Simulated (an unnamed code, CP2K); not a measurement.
A CP2K input for a self-consistent single point of TiAl (P1, 2 atoms in the cell) (DFT PBE, GPW, TZVP-MOLOPT-SR-GTH basis, GTH-PBE potentials (GTH_POTENTIALS)):

```
&GLOBAL
  PROJECT scf
  RUN_TYPE ENERGY_FORCE
  PRINT_LEVEL MEDIUM
&END GLOBAL
&FORCE_EVAL
  METHOD Quickstep
  STRESS_TENSOR ANALYTICAL
  &DFT
    BASIS_SET_FILE_NAME BASIS_MOLOPT_UCL
    POTENTIAL_FILE_NAME GTH_POTENTIALS
    &QS
      METHOD GPW
      EPS_DEFAULT 1E-10
    &END QS
    &MGRID
      CUTOFF 600
      REL_CUTOFF 50
      NGRIDS 5
    &END MGRID
    &SCF
      SCF_GUESS ATOMIC
      EPS_SCF 1E-6
      MAX_SCF 100
      ADDED_MOS 4
      &DIAGONALIZATION
        ALGORITHM STANDARD
      &END DIAGONALIZATION
      &MIXING
        METHOD BROYDEN_MIXING
        ALPHA 0.3
        NBUFFER 12
        BETA 1.5
      &END MIXING
      &SMEAR ON
        METHOD FERMI_DIRAC
        ELECTRONIC_TEMPERATURE [K] 1578.21
      &END SMEAR
    &END SCF
    &KPOINTS
      SCHEME MONKHORST-PACK 8 8 6
      GAMMA_CENTERED T
    &END KPOINTS
    &XC
      &XC_FUNCTIONAL PBE
      &END XC_FUNCTIONAL
    &END XC
    &PRINT
      &MO
        EIGENVALUES T
        OCCUPATION_NUMBERS T
        NDIGITS 8
        FILENAME mo
        &EACH
          QS_SCF 0
        &END EACH
        ADD_LAST NUMERIC
      &END MO
      &MULLIKEN ON
      &END MULLIKEN
    &END PRINT
  &END DFT
  &SUBSYS
    &CELL
      ABC 2.83000000 2.83000000 4.07000000
      ALPHA_BETA_GAMMA 90.00000000 90.00000000 90.00000000
      PERIODIC XYZ
    &END CELL
    &COORD
      SCALED
      Ti       0.00371700    -0.01537000     0.01185200
      Al       0.49628300     0.51537000     0.48814800
    &END COORD
    &KIND Ti
      BASIS_SET TZVP-MOLOPT-SR-GTH
      POTENTIAL GTH-PBE-q12
    &END KIND
    &KIND Al
      BASIS_SET TZVP-MOLOPT-SR-GTH
      POTENTIAL GTH-PBE-q3
    &END KIND
  &END SUBSYS
  &PRINT
    &FORCES ON
    &END FORCES
    &STRESS_TENSOR ON
    &END STRESS_TENSOR
  &END PRINT
&END FORCE_EVAL
```

Task: Write the same calculation as an input for the unnamed code.

Result: This is the input that was run; spellings and numerical settings could be chosen otherwise.

Unnamed-code input:
```yaml
# TiAl
crystal:
  lattice:
    - [2.830000, 0.000000, 0.000000]
    - [0.000000, 2.830000, 0.000000]
    - [0.000000, 0.000000, 4.070000]
  atoms:
    - { symbol: Ti, position_ang: [0.010519, -0.043497, 0.048238] }
    - { symbol: Al, position_ang: [1.404481, 1.458497, 1.986762] }
kpoints:
  mp_grid: { grid: [8, 8, 6] }
hamiltonian:
  xc: pbe
  pseudopotentials: { kind: paw }
scf:
  occupations: { method: fermi_dirac, width: 0.136 eV }
output:
  forces: true
  eigenvalues: true
  stress: true
```

Basis settings and potentials, where a program has them, do not carry over. This input uses DFT, PBE, plane waves, default PAW files.

The starting cell has typed, rounded lattice constants, without a prior relaxation at this level. Its atoms were displaced at random from the sites of space group no. 123.
